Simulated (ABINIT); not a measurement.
**Input and output of a self-consistent single point for RbGeBr3 (P2_1/m, 10 atoms in the cell) (ABINIT)**

Computed with PBEsol, norm-conserving pseudopotentials (PseudoDojo nc-sr-04 PBEsol standard) (plane waves; ABINIT).

Input as run:

```
# RbGeBr3, PseudoDojo nc-sr-04 PBEsol standard
pp_dirpath "./"
pseudos "Rb.upf, Ge.upf, Br.upf"
acell 6.1521800000 7.4526400000 8.1456200549 Angstrom
rprim
         1.0000000000    0.0000000000   -0.0000000000
         0.0000000000    1.0000000000    0.0000000000
        -0.2726228310    0.0000000000    0.9621209862
natom 10
ntypat 3
znucl 37 32 35
typat 1 1 2 2 3 3 3 3 3 3
xcart
         0.4176107794    5.5894800000    5.5291326667
         3.5138872206    1.8631600000    2.3079393333
         0.1445058062    5.5894800000    0.8817489707
         3.7869921938    1.8631600000    6.9553230293
         3.8088110811    5.5894800000    1.0120011074
         0.1226869189    1.8631600000    6.8250708926
         3.4888973477    3.7244568400    5.3326572717
         0.4426006523    3.7281831600    2.5044147283
         0.4426006523    7.4507768400    2.5044147283
         3.4888973477    0.0018631600    5.3326572717
      Angstrom
ecut 78 Ry
ixc -116133
occopt 1
nband 47
kptopt 1
ngkpt 3 3 3
nshiftk 1
shiftk 0 0 0
nstep 80
toldfe 1.0e-09
diemac 4
prtwf 0
prtden 0
```

Output, abridged:

```
 Symmetries : space group P2_1/m (# 11); Bravais mP (primitive monocl.)

 -outvars: echo values of preprocessed input variables --------
            acell      1.1625935320E+01  1.4083448567E+01  1.5392991086E+01 Bohr
           diemac      4.00000000E+00
             ecut      3.90000000E+01 Hartree
              ixc     -116133
         kptrlatt        3    0    0      0    3    0      0    0    3
          kptrlen      3.48778060E+01
            natom          10
            nband          47
            ngfft          72      80      90
             nkpt          10
            nstep          80
             nsym           4
           ntypat           3
            rprim      1.0000000000E+00  0.0000000000E+00 -0.0000000000E+00
                       0.0000000000E+00  1.0000000000E+00  0.0000000000E+00
                      -2.7262283100E-01  0.0000000000E+00  9.6212098620E-01
          spgroup          11
           toldfe      1.00000000E-09 Hartree
            typat      1  1  2  2  3  3  3  3  3  3
             xred      3.2253999994E-01  7.5000000000E-01  7.0550999996E-01
                       6.7745999997E-01  2.5000000000E-01  2.9448999999E-01
                       6.4099999993E-02  7.5000000000E-01  1.1250999999E-01
                       9.3589999992E-01  2.5000000000E-01  8.8748999995E-01
                       6.6570999998E-01  7.5000000000E-01  1.2913000000E-01
                       3.3428999993E-01  2.5000000000E-01  8.7086999995E-01
                       8.1270999994E-01  4.9975000000E-01  6.8043999997E-01
                       1.8728999998E-01  5.0025000000E-01  3.1955999998E-01
                       1.8728999998E-01  9.9975000000E-01  3.1955999998E-01
                       8.1270999994E-01  2.5000000000E-04  6.8043999997E-01
            znucl       37.00000   32.00000   35.00000

== DATASET  1 ==================================================================

 Real(R)+Recip(G) space primitive vectors, cartesian coordinates (Bohr,Bohr^-1):
 R(1)= 11.6259353  0.0000000  0.0000000  G(1)=  0.0860146  0.0000000  0.0243728
 R(2)=  0.0000000 14.0834486  0.0000000  G(2)=  0.0000000  0.0710053  0.0000000
 R(3)= -4.1964808  0.0000000 14.8099198  G(3)=  0.0000000  0.0000000  0.0675223
 Unit cell volume ucvol=  2.4248765E+03 bohr^3
 Angles (23,13,12)=  9.00000000E+01  1.05820400E+02  9.00000000E+01 degrees

 getcut: wavevector=  0.0000  0.0000  0.0000  ngfft=  72  80  90
         ecut(hartree)=     39.000   => boxcut(ratio)=   2.02061

12 -116133 2 -1 2280                          pspcod,pspxc,lmax,lloc,mmax
     nproj     2     2     2

12 -116133 2 -1 1560                          pspcod,pspxc,lmax,lloc,mmax
     nproj     2     2     2

12 -116133 2 -1 1098                          pspcod,pspxc,lmax,lloc,mmax
     nproj     2     2     2

   1.72831135E+04                                ecore*ucvol(ha*bohr**3)

_setup2: Arith. and geom. avg. npw (full set) are   28202.111   28202.105

--- !BeginCycle
solver: {iscf: 7, nstep: 80, nline: 4, wfoptalg: 0, }
tolerances: {toldfe: 1.00E-09, }
...

     iter   Etot(hartree)      deltaE(h)  residm     vres2
 ETOT  1  -309.06491254019    -3.091E+02 5.575E-01 4.041E+04
 ETOT  2  -312.60381722620    -3.539E+00 1.679E-01 1.775E+05
 ETOT  3  -325.45435851860    -1.285E+01 3.941E-02 1.248E+04
 ETOT  4  -326.78529465034    -1.331E+00 2.977E-02 3.244E+03
 ETOT  5  -326.81914162336    -3.385E-02 1.582E-02 3.256E+03
 ETOT  6  -326.99871044831    -1.796E-01 1.998E-03 2.004E+03
   [... 6 lines left out ...]
 ETOT 13  -327.17210651913    -3.509E-08 1.173E-04 1.928E-04
 ETOT 14  -327.17210652784    -8.711E-09 1.788E-04 1.719E-05
 ETOT 15  -327.17210652896    -1.122E-09 1.225E-04 1.664E-07
 ETOT 16  -327.17210652897    -9.038E-12 1.901E-04 3.342E-08
 ETOT 17  -327.17210652899    -2.257E-11 1.164E-04 3.079E-09

 At SCF step   17, etot is converged :
  for the second time, diff in etot=  2.257E-11 < toldfe=  1.000E-09

 Cartesian components of stress tensor (hartree/bohr^3)
  sigma(1 1)=  1.77261096E-05  sigma(3 2)=  0.00000000E+00
  sigma(2 2)=  9.66785684E-06  sigma(3 1)=  3.44846160E-06
  sigma(3 3)=  1.12639550E-05  sigma(2 1)=  0.00000000E+00

 ----iterations are completed or convergence reached----

 reduced coordinates (array xred) for   10 atoms
       0.322539999944      0.750000000000      0.705509999959
       0.677459999974      0.250000000000      0.294489999986
       0.064099999993      0.750000000000      0.112509999991
       0.935899999925      0.250000000000      0.887489999954
       0.665709999985      0.750000000000      0.129129999998
       0.334289999933      0.250000000000      0.870869999947
       0.812709999942      0.499750000000      0.680439999965
       0.187289999976      0.500250000000      0.319559999980
       0.187289999976      0.999750000000      0.319559999980
       0.812709999942      0.000250000000      0.680439999965
 cartesian forces (eV/Angstrom) at end:
    1      0.00290463478831     0.00000000000000    -0.00745102072359
    2     -0.00290463478831     0.00000000000000     0.00745102072359
    3     -0.00303446372501     0.00000000000000    -0.03445281626709
    4      0.00303446372501     0.00000000000000     0.03445281626709
    5     -0.03346490898519     0.00000000000000    -0.04363711646890
    6      0.03346490898519     0.00000000000000     0.04363711646890
    7      0.00072595099823     0.03816505518800     0.00474391042665
    8     -0.00072595099823    -0.03816505518800    -0.00474391042665
    9     -0.00072595099823     0.03816505518800    -0.00474391042665
   10      0.00072595099823    -0.03816505518800     0.00474391042665
 frms,max,avg= 2.1974930E-02 4.3637116E-02   0.000E+00  0.000E+00  0.000E+00 e/A
 length scales= 11.625935320216 14.083448566989 15.392991086302 bohr
              =  6.152180000000  7.452640000000  8.145620054900 angstroms
 Fermi (or HOMO) energy (hartree) =  -0.00348   Average Vxc (hartree)=  -0.29393
 Eigenvalues (hartree) for nkpt=  10  k points:
 kpt#   1, nband= 47, wtk=  0.03704, kpt=  0.0000  0.0000  0.0000 (reduced coord)
  -0.92682   -0.92678   -0.87216   -0.87216   -0.87216   -0.87212   -0.87054   -0.87053
  -0.87043   -0.87043   -0.86960   -0.86959   -0.51865   -0.51409   -0.49764   -0.49443
  -0.49426   -0.49411   -0.34419   -0.34381   -0.34285   -0.34252   -0.34250   -0.34176
  -0.25525   -0.24974   -0.12004   -0.11971   -0.11369   -0.10170   -0.09113   -0.07423
  -0.06830   -0.05812   -0.05570   -0.04913   -0.04837   -0.04161   -0.03383   -0.03004
  -0.02705   -0.02417   -0.02339   -0.01410    0.13419    0.13526    0.13971
 prteigrs : prtvol=0 or 1, do not print more k-points.

--- !EnergyTerms
comment             : Components of total free energy in Hartree
kinetic             :  1.74748155789759E+02
hartree             :  1.01529155948434E+02
xc                  : -8.79631986331832E+01
Ewald energy        : -1.71579845150279E+02
psp_core            :  7.12742017393645E+00
local_psp           : -2.67657825106663E+02
non_local_psp       : -8.33759695509931E+01
total_energy        : -3.27172106528989E+02
total_energy_eV     : -8.90280577904513E+03
band_energy         : -3.44397028578490E+01
...

-Cartesian components of stress tensor (GPa)         [Pressure= -3.7912E-01 GPa]
- sigma(1 1)=  5.21520062E-01  sigma(3 2)=  0.00000000E+00
- sigma(2 2)=  2.84438121E-01  sigma(3 1)=  1.01457226E-01
- sigma(3 3)=  3.31396942E-01  sigma(2 1)=  0.00000000E+00

 Calculation completed.
```

The run converged in 17 iterations.

The starting cell comes from a database of computed structures (which also holds hypothetical and non-ambient phases and stackings), without a prior relaxation at this level.

Cost on one core of a shared machine: roughly 30 min.
